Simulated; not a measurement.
# TiAl under a change: Si on a Al site, symmetric start

Base system: a 16-atom supercell of TiAl (space group P4/mmm, No. 123; a = 2.824 Å, c = 4.071 Å) at its relaxed geometry.

Now apply this change: a neutral Si on a Al site, symmetric start, atoms relaxed at fixed cell.

Level of theory: PBE (PAW, no spin-orbit coupling). Settings: 6×6×6 k-points, 0.05 eV Fermi–Dirac smearing.

The pressure goes from zero to -1.9 GPa and the energy gained by relaxation is 0.07 eV. The largest displacement of a host atom from its site in the perfect cell is 0.08 Å and the mean distance from the defect site to its nearest host atoms increases by 0.07 Å, from 2.82 Å to 2.89 Å.

Final structure:

```
CELL_PARAMETERS angstrom
      5.64852     0.00000    -4.07079
      0.00000     5.64852    -4.07079
      0.00000     5.64852     4.07079
ATOMIC_POSITIONS crystal
  Si 0.25000 0.75000 0.50000
  Al 0.25000 0.00585 0.75585
  Al 0.25000 0.25000 0.00000
  Al 0.25000 0.49415 0.24415
  Al 0.75000 0.25000 0.50000
  Al 0.75000 0.75000 0.00000
  Al 0.76169 0.49415 0.75585
  Al 0.73831 0.00585 0.24415
  Ti 0.00169 0.99047 0.01122
  Ti 0.00169 0.23878 0.25953
  Ti 0.00169 0.50953 0.49216
  Ti 0.00169 0.75784 0.74047
  Ti 0.49831 0.50953 0.98878
  Ti 0.49831 0.99047 0.50784
  Ti 0.49831 0.74216 0.25953
  Ti 0.49831 0.26122 0.74047
```

Cost of the whole job for the changed cell (relaxation, final SCF and bands): around 4 core-minutes (rough).

The cell is small, so the values are those of an ordered compound at a high defect concentration; dilute-limit values will differ. The defect started on the symmetric site and kept its symmetry, so it may sit on a saddle. All final runs are without spin polarisation. The defect cell is not spin-polarised.
